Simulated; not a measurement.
The reference is MoS₂ in the 3R-MoS2 type structure (space group R3m, No. 160; a = 3.153 Å, c = 17.991 Å (hexagonal axes); layered, stacked along the Cartesian z axis).

Levels (PAW): PBE-D3(BJ) (420 eV, without spin-orbit coupling); HSE06 (420 eV, no SOC).

Its gap is 0.77 eV with PBE-D3(BJ) and 1.30 eV with HSE06.

It is then changed as follows: the layers are restacked (two layers a cell, second turned by 180° and shifted by a/√3 one way, start P6_3/mmc; a/√3 is a third of the long diagonal of a hexagonal layer's cell, and shifts in brackets are in units of the in-plane vectors) and relaxed within that symmetry (c = 13.23 Å for the two layers). The sulfur atoms of facing layers then sit directly atop one another. This is a hypothetical stacking, not natural 2H-MoS₂, which has the same space group but molybdenum above sulfur.

With PBE-D3(BJ) the gap becomes 1.19 eV.

Q: If the HSE06 correction stayed the same, what would the HSE06 gap be, and what does the HSE06 run give?

A: A rigid correction of +0.53 eV gives 1.72 eV. The HSE06 run gives 1.77 eV, so the correction itself changes by +0.05 eV.

Single points use the geometry relaxed with PBE-D3(BJ). HSE06 was sampled on its mesh, a few special points and the semilocal edge points, so its gap is an upper bound. Whether these cells are dynamically stable was not tested.
